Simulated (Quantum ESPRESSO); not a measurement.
A self-consistent single point of Y2Ir2O7 (Fd-3m, 22 atoms in the cell) with Quantum ESPRESSO.

Level of theory: PBEsol, GBRV 1.5 ultrasoft (PBESOL) pseudopotentials (plane waves; Quantum ESPRESSO).

```
CELL_PARAMETERS angstrom
     -5.09283     0.00000     5.09283
      0.00000     5.09283     5.09283
     -5.09283     5.09283     0.00000
ATOMIC_POSITIONS crystal
  Y  0.12500 0.62500 0.62500
  Y  0.62500 0.62500 0.12500
  Y  0.62500 0.12500 0.62500
  Y  0.62500 0.62500 0.62500
  Ir 0.62500 0.12500 0.12500
  Ir 0.12500 0.12500 0.62500
  Ir 0.12500 0.62500 0.12500
  Ir 0.12500 0.12500 0.12500
  O  0.21293 0.21293 0.78707
  O  0.46293 0.46293 0.03707
  O  0.78707 0.78707 0.21293
  O  0.03707 0.03707 0.46293
  O  0.78707 0.21293 0.21293
  O  0.03707 0.46293 0.46293
  O  0.21293 0.78707 0.78707
  O  0.46293 0.03707 0.03707
  O  0.21293 0.78707 0.21293
  O  0.46293 0.03707 0.46293
  O  0.78707 0.21293 0.78707
  O  0.03707 0.46293 0.03707
  O  0.75000 0.75000 0.75000
  O  0.50000 0.50000 0.50000
```
Moments meant for the start (each program seeds them in its own way; μB, in the order of the atoms Y Y Y Y Ir Ir Ir Ir O O O O O O O O O O O O O O): 0.0 0.0 0.0 0.0 1.0 1.0 1.0 1.0 0.0 0.0 0.0 0.0 0.0 0.0 0.0 0.0 0.0 0.0 0.0 0.0 0.0 0.0.

Reference input (self-consistent single point, DFT, PBEsol, plane waves, GBRV 1.5 ultrasoft (PBESOL) pseudopotentials): ecutwfc = 40 Ry; ecutrho = 320 Ry; occupations = smearing; smearing = gauss; degauss = 0.0036749 Ry; nspin = 2; potentials = {Y: y_pbesol_v1.4.uspp.F.UPF, Ir: ir_pbesol_v1.2.uspp.F.UPF, O: o_pbesol_v1.2.uspp.F.UPF}; K_POINTS = automatic 3 3 3 1 1 1; conv_thr = 1e-10 Ry; mixing_beta = 0.5. This run's input differs from it in these lines:

```diff
@@ -14,4 +14,4 @@
  ntyp = 3,
- ecutwfc = 40,
- ecutrho = 320,
+ ecutwfc = 16,
+ ecutrho = 128,
  occupations = 'smearing',
```

Log, with long lists cut:

```
     Self-consistent Calculation

     iteration #  1     ecut=    16.00 Ry     beta= 0.50

---- Real-time Memory Report at c_bands before calling an iterative solver
           239 MiB given to the printing process from OS
           110 MiB allocation reported by mallinfo(arena+hblkhd)
------------------

     negative rho (up, down):  6.614E-01 5.784E-01

     total energy              =   -1535.61338216 Ry
     estimated scf accuracy    <       8.26373050 Ry

     total magnetization       =     2.98 Bohr mag/cell
     absolute magnetization    =     3.34 Bohr mag/cell

     iteration #  2     ecut=    16.00 Ry     beta= 0.50

   [... lines left out ...]
     atom  12 (R=0.081)  charge=  5.5506  magn=  0.0411
     atom  13 (R=0.081)  charge=  5.5506  magn=  0.0411
     atom  14 (R=0.081)  charge=  5.5506  magn=  0.0411
     atom  15 (R=0.081)  charge=  5.5506  magn=  0.0411
     atom  16 (R=0.081)  charge=  5.5506  magn=  0.0411
     atom  17 (R=0.081)  charge=  5.5506  magn=  0.0411
     atom  18 (R=0.081)  charge=  5.5506  magn=  0.0411
     atom  19 (R=0.081)  charge=  5.5506  magn=  0.0411
     atom  20 (R=0.081)  charge=  5.5506  magn=  0.0411
     atom  21 (R=0.081)  charge=  5.6277  magn= -0.0002
     atom  22 (R=0.081)  charge=  5.6277  magn= -0.0002
     End of self-consistent calculation

     the Fermi energy is    12.8749 ev

!    total energy              =   -1538.28666221 Ry
     estimated scf accuracy    <          2.6E-11 Ry
     smearing contrib. (-TS)   =      -0.00085450 Ry
     internal energy E=F+TS    =   -1538.28580771 Ry

     total magnetization       =     1.96 Bohr mag/cell
     absolute magnetization    =     2.11 Bohr mag/cell

     convergence has been achieved in  15 iterations

     negative rho (up, down):  6.663E-01 6.198E-01

     Forces acting on atoms (cartesian axes, Ry/au):

     atom    1 type  1   force =    -0.00000000   -0.00000000    0.00000000
     atom    2 type  1   force =     0.00000000   -0.00000000   -0.00000000
     atom    3 type  1   force =    -0.00000000   -0.00000000    0.00000000
   [... lines left out ...]
     Total force =     0.089814     Total SCF correction =     0.000004
   [... lines left out ...]

     negative rho (up, down):  6.663E-01 6.198E-01
          total   stress  (Ry/bohr**3)                   (kbar)     P=    -3070.48
  -0.02087268   0.00000000   0.00000000        -3070.48        0.00        0.00
   0.00000000  -0.02087268  -0.00000000            0.00    -3070.48       -0.00
   0.00000000  -0.00000000  -0.02087268            0.00       -0.00    -3070.48

   JOB DONE.
```

The run converged in 15 iterations. Against the reference run the free energy goes up by 7.17 eV/atom, the pressure goes from -4.80 to -307.0 GPa, the largest force goes from 0.185 to 0.667 eV/Å and the net moment rises somewhat (1.57 to 1.96 μB per cell).

The starting cell comes from a database of computed structures (which also holds hypothetical and non-ambient phases and stackings), without a prior relaxation at this level. The iridium moments were set parallel (ferromagnetic), and the cell's total moment fell to about half of its start. Spin–orbit coupling, which is strong in iridates, and the antiferromagnetic all-in–all-out order were left out, so this need not be the ground state. At the lowered cutoff the pressure carries the error of an incomplete plane-wave basis.

Cost on one core of a shared machine: roughly 3 min.
